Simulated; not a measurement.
Au on the 1x1 (0001) surface of hcp Ti, one in a 2x2 cell, energies for each (29.9 Å²). Energies are against an atom of fcc Au, without zero-point or thermal terms; each row is named by its start. No converged result for: 1 more start.

Calculation: PBE (plane waves to 420 eV, PAW).

Slab: 17 atoms, 6.8 Å thick at the start under the adsorbate (thin: gaps and levels are the slab's own); k 6x6x1, smearing 0.1 eV, dipole-corrected; 8 atoms held, the rest relaxed; each run with such symmetry as its start has; no spin, no spin-orbit, no U, no dispersion correction.

A negative adsorption energy means that the adsorbate is more stable on the surface than in its reference. Starts that drift may end in the same place. Heights count from the host atoms within 0.3 Å of the top one.

| starting site | E_ads (eV) | height (Å) | nearest host atom (Å) | bonded to | Δ work function (eV) | lateral drift (Å) |
|---|---|---|---|---|---|---|
| top Ti | ? | 2.04 | Ti 2.43 | Ti | ? | 0.0 |
| hollow Ti-Ti-Ti | -1.19 | 1.96 | Ti 2.65 | 3 Ti | -0.31 | 0.0 |
| bridge Ti-Ti (span 2.9 Å) | -1.19 | 1.96 | Ti 2.65 | 3 Ti | -0.31 | 0.8 |

Question: Some entries are withheld; supply them.

Answer: 
- top Ti, E_ads (eV): -0.33
- top Ti, Δ work function (eV): -0.07
